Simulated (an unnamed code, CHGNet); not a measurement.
## Ni3Ge (Pm-3m, No. 221; start mp-21008): properties by level of theory

| level (code) | lattice parameter a (Å) | enthalpy of formation (eV/atom) |
|---|---|---|
| CHGNet-r²SCAN (CHGNet) | 3.536 | -0.273 |
| LDA (unnamed code) | 3.489 | -0.355 |
| PBEsol (unnamed code) | 3.525 | -0.343 |

Caveats: the relaxation could not lower the start's symmetry, so the cell can be a saddle point above a distorted one (CHGNet-r²SCAN, LDA, PBEsol). The unnamed code's density-functional and Hartree–Fock values are scalar-relativistic unless marked +SOC, with PAW data made under PBE.

The crystal itself was run without spin with LDA, PBEsol.

Computed values are for the static lattice.

A start named mp-… is a Materials Project structure, which can be a computed phase never made.

The unnamed code is a first-principles code.
